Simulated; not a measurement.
Start of a relaxation of Be(Se,Te) alloy cell Be8Se3Te5 (zinc blende start), prepared with a machine-learned potential:

```
CELL_PARAMETERS angstrom
      0.00000     5.47298     5.47298
      5.47298     0.00000     5.47298
      5.47157     5.47157     0.00141
ATOMIC_POSITIONS crystal
  Be 0.00741 0.00399 0.98118
  Be 0.00771 0.99018 0.51194
  Be 0.00741 0.50741 0.98118
  Be 0.99536 0.49536 0.51393
  Be 0.50057 0.00057 0.99828
  Be 0.49018 0.99018 0.51194
  Be 0.50399 0.50741 0.98118
  Be 0.49018 0.50771 0.51194
  Te 0.12132 0.12505 0.12859
  Se 0.12446 0.12725 0.62383
  Te 0.12303 0.62303 0.13090
  Se 0.12446 0.62446 0.62383
  Te 0.62505 0.12505 0.12859
  Te 0.62658 0.12658 0.62026
  Te 0.62505 0.62132 0.12859
  Se 0.62725 0.62446 0.62383
```

Level of theory: PBE (plane waves to 420 eV, PAW). No spin–orbit coupling. Its k-point mesh 4×4×4, Fermi–Dirac width 0.01 eV.

Held fixed: nothing of the cell; free forces relaxed under 0.03 eV/Å.

What does it relax into, and how much energy is released?

The energy falls by 0.047 eV, and the end has space group R3m, which the start had and the run cannot lower.

```
CELL_PARAMETERS angstrom
      0.00000     5.49084     5.49084
      5.49084     0.00000     5.49084
      5.49021     5.49021     0.00062
ATOMIC_POSITIONS crystal
  Be 0.00625 0.00510 0.98240
  Be 0.00995 0.98885 0.51235
  Be 0.00625 0.50625 0.98240
  Be 0.99553 0.49553 0.51341
  Be 0.49992 0.99992 0.00024
  Be 0.48885 0.98885 0.51235
  Be 0.50510 0.50625 0.98240
  Be 0.48885 0.50995 0.51235
  Te 0.12434 0.12510 0.12546
  Se 0.12527 0.12417 0.62529
  Te 0.12529 0.62529 0.12412
  Se 0.12527 0.62527 0.62529
  Te 0.62510 0.12510 0.12546
  Te 0.62476 0.12476 0.62572
  Te 0.62510 0.62434 0.12546
  Se 0.62417 0.62527 0.62529
```
